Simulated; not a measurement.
The reference is C in the diamond structure (space group Fd-3m, No. 227; a = 3.5603 Å).

Calculations: r2SCAN, no SOC.

Before the change:

The gap between the host's bands is 4.36 eV and the gap character comes out as indirect, Γ → a point along ⟨100⟩, 1.27 Å⁻¹ from Γ.

Modification: 0.226 holes added to each cell, a density of 2.0×10^22 cm⁻³, with a uniform compensating background at fixed cell and a 300 K Fermi–Dirac width.

### Question
What does the calculation give for the gap between the host's bands after the change?

### Answer
The gap between the host's bands goes up by 0.18 eV, from 4.36 eV to 4.54 eV.

### Question
Predict the new Fermi level from band edge.

### Answer
The Fermi level relative to the doped band's edge (positive inside the band; to 0.05 eV) comes out as +1.75 eV.

### Question
What does the calculation give for the gap character after the change?

### Answer
The gap character does not change: it stays indirect, from Γ to the same conduction-band valley on the Γ–X line, about 71 % of the way to X.

Carriers are added with a uniform compensating background; total energy and stress of such cells depend on the potential's zero and are not compared. Each relaxation kept the symmetry of its starting cell; stability was not tested.
